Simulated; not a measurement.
**Pressure series in CsPbBr3**

Consider CsPbBr₃ in the cubic perovskite structure (space group Pm-3m, No. 221; a = 6.0028 Å).

Cell and atoms are relaxed at each pressure.

Computed with PBE, spin-orbit coupling left out.

```json
[
 {"pressure (GPa)": "-1", "volume per atom (Å³/atom)": "46.045"},
 {"pressure (GPa)": "0", "volume per atom (Å³/atom)": "43.260"},
 {"pressure (GPa)": "0.3", "volume per atom (Å³/atom)": "42.582"},
 {"pressure (GPa)": "0.7", "volume per atom (Å³/atom)": "41.770"},
 {"pressure (GPa)": "1.5", "volume per atom (Å³/atom)": "40.353"},
 {"pressure (GPa)": "3", "volume per atom (Å³/atom)": "?"},
 {"pressure (GPa)": "5", "volume per atom (Å³/atom)": "36.206"},
 {"pressure (GPa)": "7.5", "volume per atom (Å³/atom)": "34.240"},
 {"pressure (GPa)": "10", "volume per atom (Å³/atom)": "32.693"}
]
```

**Question.** Fit the third-order Birch–Murnaghan form P(V) = (3B₀/2)[(V₀/V)^(7/3) − (V₀/V)^(5/3)]·[1 + (3/4)(B₀′ − 4)((V₀/V)^(2/3) − 1)] (squares taken in P) to the rows shown and predict the withheld row.

**Answer.** Least squares on the printed values gives V₀ = 43.252 Å³/atom, B₀ = 18.5 GPa, B₀′ = 4.7; this predicts 38.293 Å³/atom, and the run gives 38.306 Å³/atom, 0.013 higher.

Load acts through the strain it causes; cell and atoms are relaxed under it. Stability against distortions was not tested. Competing high-pressure phases were not computed. Many cubic perovskites are stable only at high temperature; tilts and polar distortions were not tested. This is not the structure that CsPbBr3 has at room temperature and ambient pressure.
